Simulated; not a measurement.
ZrO₂ (Pnma, No. 62, 12 atoms in the cell; start mp-755089; a measured phase of this formula has another space group), treated with r²SCAN (PAW).

Numerical settings: plane-wave cutoff 560 eV, 6×10×6 k mesh (along the axes of the cell as run), Fermi–Dirac smearing 0.01 eV, scalar-relativistic PAW data made under PBE.

Cell (relaxed with PBEsol):

```yaml
crystal:
  lattice:
    - [7.64635, 0.00000, 0.00000]
    - [0.00000, 3.42459, 0.00000]
    - [0.00000, 0.00000, 5.39372]
  atoms:
    - { symbol: Zr, position: [0.83014, 0.25000, 0.14329] }
    - { symbol: Zr, position: [0.16986, 0.75000, 0.85671] }
    - { symbol: Zr, position: [0.66986, 0.75000, 0.64329] }
    - { symbol: Zr, position: [0.33014, 0.25000, 0.35671] }
    - { symbol: O, position: [0.10995, 0.25000, 0.10887] }
    - { symbol: O, position: [0.89005, 0.75000, 0.89113] }
    - { symbol: O, position: [0.39005, 0.75000, 0.60887] }
    - { symbol: O, position: [0.60995, 0.25000, 0.39113] }
    - { symbol: O, position: [0.35723, 0.75000, 0.13051] }
    - { symbol: O, position: [0.64277, 0.25000, 0.86949] }
    - { symbol: O, position: [0.14277, 0.25000, 0.63051] }
    - { symbol: O, position: [0.85723, 0.75000, 0.36949] }
```

Task: Estimate the band gap, smallest direct gap on the k points sampled and direct gap at Γ that the calculation returns.

Result: 
band gap: 4.74 eV
smallest direct gap on the k points sampled: 4.85 eV
direct gap at Γ: 5.02 eV

Note: cell and atoms aren't relaxed at this level (largest force component 0.09 eV/Å, pressure 3.3 GPa).

Spin–orbit coupling is not included.

A start named mp-… is a Materials Project structure, which need not be a measured phase.

The program is a code for electronic structure.
